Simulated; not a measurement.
For cubic perovskite BaZrO3, PBE (PAW) gives:

| Property | Value |
|---|---|
| lattice constant a | 4.227 Å |
| bulk modulus | 150 GPa |
| band gap at the measured cell | 3.24 eV |
| elastic constant C11 | 291 GPa |
| elastic constant C44 | 83.5 GPa |
| polycrystal shear modulus | 91.8 GPa |
| formation enthalpy | -3.282 eV/atom |

What does HSE06 (plane waves, PAW) give for the same quantities?


- lattice constant a: 4.192 Å (shrinks by 0.8 %)
- bulk modulus: 165 GPa (increases by 10 %)
- band gap at the measured cell: 4.72 eV (grows by 1.48 eV)
- elastic constant C11: 321 GPa (rises by 10 %)
- elastic constant C44: 92.9 GPa (goes up by 11 %)
- Voigt–Reuss–Hill shear modulus: 102 GPa (grows by 11 %)
- formation enthalpy: -3.420 eV/atom (moves by -0.138 eV/atom)

For comparison: lattice constant a 4.191 Å (measured, temperature not stated, not corrected to a static lattice; as tabulated in Evaestov et al. (2010), arXiv:1010.1170); bulk modulus 189 GPa (measured, temperature not stated, not corrected to a static lattice; as tabulated in Sepliarsky et al. (2023), arXiv:2212.03924); band gap 5.3 eV (measured, temperature not stated, no zero-point or thermal correction, first of three measured values (5.3, 4.86, 4.8); as tabulated in Lindman et al. (2015), arXiv:1503.06612); formation enthalpy -3.689 eV/atom (measured, 298 K, no zero-point or thermal correction, our sources range from -3.689 to -3.667; as tabulated in Friedrich et al. (2018), arXiv:1811.08952).

Changes are worked out from the printed values.

Unless a cell is named, each level is at its own relaxed cell (PBE 15.11, HSE06 14.73 Å³/atom).

Spin–orbit coupling is included only where a level's name says +SOC; with heavier elements it mostly lowers gaps and can invert bands. Density-functional gaps are differences of (generalised) Kohn–Sham levels.

The formation enthalpy is taken against bcc Ba, hcp Zr and O2 gas. Exact exchange on metals is sensitive to the k mesh, so under HSE06 the two metal references make this value less certain; BaZrO3 itself is an insulator. The program's density-functional and Hartree–Fock values are scalar-relativistic unless marked +SOC, with PAW data made under PBE.

The program is a first-principles code.
